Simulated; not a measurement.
## What 2 layers does to GaP

The parent structure is GaP in the zinc blende structure (space group F-43m, No. 216; a = 5.506 Å). Axes: x, y, z lie along the cube axes.

It is then changed as follows: a free-standing slab of 2 layers (4 atoms, 2 a layer) is cut normal to [110], with 15 Å of vacuum and the in-plane cell held at bulk.

Level of theory: PBE, no spin-orbit coupling. Γ-centred 9×6×1 mesh, Fermi–Dirac width 0.05 eV, for the changed cell.

```csv
quantity,base,changed,shift
layer's space group (with vacuum),–,Pmn2_1 (No. 31),–
shortest interatomic distance,2.384 Å,2.305 Å,-0.079 Å
band gap,1.58 eV,1.90 eV,+0.32 eV
gap character,–,"indirect, Γ → k = (0.444, 0, 0) in the run's primitive reciprocal basis",–
smallest direct gap,1.58 eV,2.05 eV,+0.47 eV
"valence-band top at Γ (three highest levels, from the VBM)","0.00, 0.00, 0.00 eV","0.00, -0.95, -1.64 eV",–
excess energy per area of both faces (slab less bulk energy over the cell's area: twice a surface energy),–,1.14 J/m²,–
thickness between the outermost nuclei,–,2.34 Å,–
```

The excess energy carries the mismatch between the slab's and the bulk's meshes. Whether these cells are dynamically stable was not tested. The real GaP has an indirect gap at ambient pressure; PBE orders its close-lying valleys differently. Labels are those of the standard path for the cell's own space group.
